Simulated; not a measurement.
Start from Sc in the hcp (Mg type) structure (space group P6_3/mmc, No. 194; a = 3.318 Å, c = 5.186 Å; relaxed with 0.1 eV smearing). Axes: x lies along a and z along c of the hexagonal cell.

The values are results of plane-wave PAW DFT at the PBE level (unnamed code 420 eV), no spin-orbit coupling, not measurements.

Modification: uniaxial strain ε_xx = −2.50 %, all other strain components held at zero; the atoms relax in the strained cell.

Question: Predict the stress tensor and what it implies for the stiffness.

Answer: Stress of the strained cell less that of the base (GPa, compression positive):
```
    2.6     0.0     0.0
    0.0     1.0     0.0
    0.0     0.0     0.8
```

Then −Δσ_ii/ε with ε = -0.0250 gives secant stiffness values (nonlinear terms included at this strain): C11 ≈ 105 GPa, C12 ≈ 39 GPa and C13 ≈ 30 GPa.

As a check, the harmonic strain energy −½ V₀ Δσ:ε is 5.1 meV/atom; the computed energy rise is 5.0 meV/atom.

Stability against distortions was not tested. All final runs are without spin polarisation.
